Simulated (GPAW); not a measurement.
Input and output of a self-consistent single point for SrF2 (Fm-3m, 3 atoms in the cell) (GPAW).

Level of theory: PBE, GPAW PAW datasets PBE (gpaw-data 1.0.1) (plane waves; GPAW 25.7.0).

The change in words: lattice scaled by 0.98. Reference geometry:
```
CELL_PARAMETERS angstrom
      0.00000     2.84739     2.84739
      2.84739     0.00000     2.84739
      2.84739     2.84739     0.00000
ATOMIC_POSITIONS crystal
  Sr 0.00000 0.00000 0.00000
  F  0.75000 0.75000 0.75000
  F  0.25000 0.25000 0.25000
```

Reference input (self-consistent single point, DFT PBE, plane waves, GPAW PAW datasets PBE (gpaw-data 1.0.1)): mode = pw; ecut = 950 eV; xc = PBE; kpts = 8 8 8; mesh shift (steps) = 0 0 0; occupations.name = fixed-uniform; nbands = -8; convergence.bands = -6; symmetry.symmorphic = false; symmetry.tolerance = 0.0005; maxiter = 120. This run's input differs from it in these lines:

```diff
@@ -5,8 +5,8 @@
 atoms = Atoms(['Sr', 'F', 'F'],
-              cell=[[0.000000, 2.847388, 2.847388],
-                    [2.847388, 0.000000, 2.847388],
-                    [2.847388, 2.847388, 0.000000]],
+              cell=[[0.000000, 2.790440, 2.790440],
+                    [2.790440, 0.000000, 2.790440],
+                    [2.790440, 2.790440, 0.000000]],
               positions=[[0.000000, 0.000000, 0.000000],
-                         [4.271082, 4.271082, 4.271082],
-                         [1.423694, 1.423694, 1.423694]],
+                         [4.185660, 4.185660, 4.185660],
+                         [1.395220, 1.395220, 1.395220]],
               pbc=True)
```

Output (repeated stretches shortened):

```
     iter     time        total  log10-change:
                         energy   eigst   dens
iter:   1 --:--:--   -17.804192   +1.69
iter:   2 --:--:--   -17.553098   +0.42  -1.18
iter:   3 --:--:--   -16.845387   -0.20  -1.22
iter:   4 --:--:--   -16.842628   -1.26  -1.46
iter:   5 --:--:--   -16.928312   -1.87  -1.51
iter:   6 --:--:--   -16.883067   -1.86  -2.03
iter:   7 --:--:--   -16.882185   -2.90  -2.75
iter:   8 --:--:--   -16.882806c  -3.26  -2.73
iter:   9 --:--:--   -16.882638c  -5.09  -3.08
iter:  10 --:--:--   -16.882466c  -4.08  -3.22
iter:  11 --:--:--   -16.882490c  -5.35  -3.85
iter:  12 --:--:--   -16.882467c  -5.04  -3.65
iter:  13 --:--:--   -16.882467c  -7.26  -4.68c
iter:  14 --:--:--   -16.882469c  -5.89  -4.74c
iter:  15 --:--:--   -16.882467c  -6.22  -4.14c
iter:  16 --:--:--   -16.882467c  -6.94  -4.91c
iter:  17 --:--:--   -16.882467c  -8.21c -5.15c
Converged after 17 iterations.

Dipole moment: (0.000000, 0.000000, 0.000000) |e|*Ang

Energy contributions relative to reference atoms: (reference = -91924.931578)

Kinetic:        +31.706132
Potential:      -27.641245
External:        +0.000000
XC:             -20.562804
Entropy (-ST):   +0.000000
Local:           -0.384549
SIC:             +0.000000
--------------------------
Free energy:    -16.882467
Extrapolated:   -16.882467

Showing only first 2 kpts
 Kpt  Band  Eigenvalues  Occupancy
  0    10      1.56161    2.00000
  0    11      1.56161    2.00000
  0    12      9.24723    0.00000
  0    13     12.26005    0.00000

  1    10      1.58115    2.00000
  1    11      1.58115    2.00000
  1    12      9.79476    0.00000
  1    13     12.10541    0.00000

Fermi level: 5.44528

Gap: 7.604 eV
Transition (v -> c):
   [... lines left out ...]
Direct gap: 7.686 eV
Transition at: (s=0, k=0, n=11, [0.00, 0.00, 0.00])
Energy (eV): -16.882467

Forces in eV/Ang:
  0 Sr   -0.00000    0.00000    0.00000
  1 F    -0.00000   -0.00000    0.00000
  2 F    -0.00000   -0.00000    0.00000

Stress tensor:
    -0.077417     0.000000     0.000000
     0.000000    -0.077417    -0.000000
     0.000000    -0.000000    -0.077417
Stress (GPa, Voigt): [-12.4036 -12.4036 -12.4036  -0.       0.       0.    ]
```

The run converged in 17 iterations. GPAW prints stress with tension positive. Against the reference run the free energy goes up by 57.7 meV/atom and the gap on the mesh goes from 7.247 to 7.604 eV.

At such cutoffs GPAW's stress carries a finite-basis (Pulay) error, which enters relaxed cells too; its log prints stress with tension positive.

The starting cell comes from a database of computed structures (which also holds hypothetical and non-ambient phases and stackings), without a prior relaxation at this level. Its lattice was rescaled by a random factor within 2.5 % of one. For this run, on top of that: lattice scaled by 0.98.
